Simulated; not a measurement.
**ZnCu2SnS4: pressure series**

Base system: ZnCu₂SnS₄ (space group I-4, No. 82; a = 5.317 Å, c = 10.643 Å).

Cell and atoms are relaxed at each pressure.

Computed with plane-wave PAW DFT at the LDA level (unnamed code 420 eV), no spin-orbit coupling.

```
pressure (GPa)  band gap (eV)
--------------  -------------
0                        0.14
0.9                      0.17
2.1                      0.21
4.5                      0.27
9                           ?
15                       0.51
```

Problem. Fit E_g = E₀ + αP + βP² to the rows shown and predict the withheld row.

Solution. Least squares on the printed values gives E₀ = 0.14 eV, α = 30.9 meV/GPa, β = -0.43 meV/GPa² (largest residual 0.00 eV); this predicts 0.39 eV, and the run gives 0.38 eV, in agreement.

Load acts through the strain it causes; cell and atoms are relaxed under it. Stability against distortions was not tested. Competing high-pressure phases were not computed. The final runs are not spin-polarised. A zero or small gap of ZnCu2SnS4 can be the functional's error rather than a property of the material.
